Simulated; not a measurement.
This concerns the reaction energy. Reaction: B (R-3m) + 23 C (diamond) → BC23 (Pm). A negative value means that the right-hand side lies lower.

BC23 (Pm), 24 atoms in the cell; this is a structure built by hand that this text hasn't matched to a measured one, k-point mesh 13×8×3 on the run's own vectors.
```xyz
24
Lattice="0.0000 -2.5236 0.0000 -4.4053 0.0000 0.0067 0.0190 0.0000 -12.4589" Properties=species:S:1:pos:R:3 pbc="T T T"
C      0.0005     0.0000     0.0005
C     -2.2008    -1.2618     0.0038
C      0.0200     0.0000   -10.9070
C     -2.1805    -1.2618   -10.9087
C     -0.7136    -1.2618   -10.3879
C     -2.9143     0.0000   -10.3972
C     -0.7151    -1.2618    -8.8321
C     -2.9090     0.0000    -8.8609
C     -1.4568     0.0000    -8.3169
C     -3.6406    -1.2618    -8.3255
C     -1.4878     0.0000    -6.7742
C     -3.5921    -1.2618    -6.8157
B     -0.0290     0.0000    -6.1918
C     -2.2010    -1.2618    -6.2403
C     -0.0024     0.0000    -4.6126
C     -2.2053    -1.2618    -4.6606
C     -0.7379    -1.2618    -4.1153
C     -2.9371     0.0000    -4.1321
C     -0.7411    -1.2618    -2.5679
C     -2.9315     0.0000    -2.5750
C     -1.4694     0.0000    -2.0547
C     -3.6702    -1.2618    -2.0620
C     -1.4683     0.0000    -0.5083
C     -3.6700    -1.2618    -0.5085
```

B (R-3m), 12 atoms in the cell, k-point mesh 8×8×8 on the run's own vectors. Conventional cell: a = b = 4.8986 Å, c = 12.5463 Å, α = β = 90.00°, γ = 120.00°.

C (diamond, Fd-3m), 2 atoms in the cell, k-point mesh 16×16×16 on the run's own vectors. Conventional cell: a = b = c = 3.572 Å, α = β = γ = 90.00°.

All numbers come from an electronic-structure code, plane waves with PAW, the program's default PAW set, cutoff 420 eV. The structures are at rest with PBE. Neutral cells; Fermi-Dirac smearing of at most 0.05 eV in the solids, energies taken to zero width. Larger cells are relaxed from a start prepared with the learned potential CHGNet, on a coarser mesh till forces fall under 0.03 eV/Å, which some starts already meet. A dispersion term (D3(BJ), or D4 for r2SCAN) was computed beside these levels and is taken off wherever the name lacks it. Static lattices, no vibrational contributions. The structures are the rest points that the relaxations reached, not proven lowest.

Q: Estimate the value that PBE returns for this input.

A: 0.95 eV, for B (R-3m) + 23 C (diamond) → BC23 (Pm).
